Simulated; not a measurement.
## Te, response to strain

Consider Te (space group P3_121, No. 152; a = 4.6235 Å, c = 5.9044 Å; made of chains). Axes: x lies along a and z along c of the hexagonal cell.

Strains are applied to the cell and any free atomic positions relax; under biaxial strain the out-of-plane vector relaxes too.

Computed with r2SCAN (PAW, scalar-relativistic without spin-orbit coupling), earlier PAW set.

Notes on the quantities. pressure: mean of the normal stresses, compression positive; electron mass: principal values.

```tsv
case	smallest direct gap	pressure	electron mass	shortest interatomic distance
base	0.59 eV	0.00 GPa	0.088, 0.11, 0.11 mₑ (at H)	282.7 pm
biaxial strain +0.61 %, plane normal [001], relaxed out of plane	(withheld)	-0.07 GPa	0.092, 0.12, 0.12 mₑ (at H)	282.3 pm
biaxial strain +1.64 %, plane normal [001], relaxed out of plane	0.74 eV	-0.16 GPa	0.099, 0.14, 0.14 mₑ (at H)	281.8 pm
biaxial strain +3.38 %, plane normal [001], relaxed out of plane	0.91 eV	-0.29 GPa	0.11, 0.18, 0.18 mₑ (at H)	280.8 pm
biaxial strain +3.71 %, plane normal [001], relaxed out of plane	0.94 eV	-0.31 GPa	0.11, 0.19, 0.19 mₑ (at H)	280.6 pm
isotropic strain +2.50 %	0.55 eV	-1.18 GPa	0.096, 0.13, 0.13 mₑ (at H)	282.2 pm
uniaxial strain ε_xx = −5.39 %	(withheld)	1.07 GPa	0.10, 0.15, 0.16 mₑ (off the base's special points)	282.7 pm
uniaxial strain ε_zz = +0.72 %	0.54 eV	-0.22 GPa	0.087, 0.11, 0.11 mₑ (at H)	282.8 pm
uniaxial strain ε_zz = +1.05 %	(withheld)	-0.32 GPa	0.087, 0.11, 0.11 mₑ (at H)	282.9 pm
tensor shear ε_yz = +1.05 %	0.56 eV	0.03 GPa	0.088, 0.11, 0.12 mₑ (off the base's special points)	282.6 pm
```

Question: Complete the table.

Answer: 
- biaxial strain +0.61 %, plane normal [001], relaxed out of plane, smallest direct gap: 0.65 eV
- uniaxial strain ε_xx = −5.39 %, smallest direct gap: 0.49 eV
- uniaxial strain ε_zz = +1.05 %, smallest direct gap: 0.52 eV

With Te present, leaving out spin-orbit coupling can change the band edges. Masses are band curvatures over ±0.01 Å⁻¹ around the edge. Whether these cells are dynamically stable was not tested. No dispersion term is included, though the crystal is made of layers, chains or molecules, so its spacings can come out too wide. Labels are those of the standard path for the cell's own space group.
